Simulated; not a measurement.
The parent structure is NiO in the rock salt structure (space group Fm-3m, No. 225; a = 4.217 Å; ferromagnetic).

Method: PBE, PAW, 420 eV (no spin-orbit coupling), earlier PAW set.

Base values:

The lattice parameter a is 4.217 Å.

One thing is altered: full substitution Ni → H; the structure is relaxed again.

Task: What happens to the lattice parameter a?

Result: The lattice parameter a falls by 0.736 Å, from 4.217 Å to 3.481 Å.

No phonon test of stability was made. As relaxed here, HO is a hypothetical phase, not in the database extracts checked. No Hubbard U is applied and the magnetic state is the run's own (NiO ferromagnetic); other magnetic orders, which need larger cells, were not tried and can change the gap. In its common phase, real NiO is an antiferromagnetic insulator at low temperature.
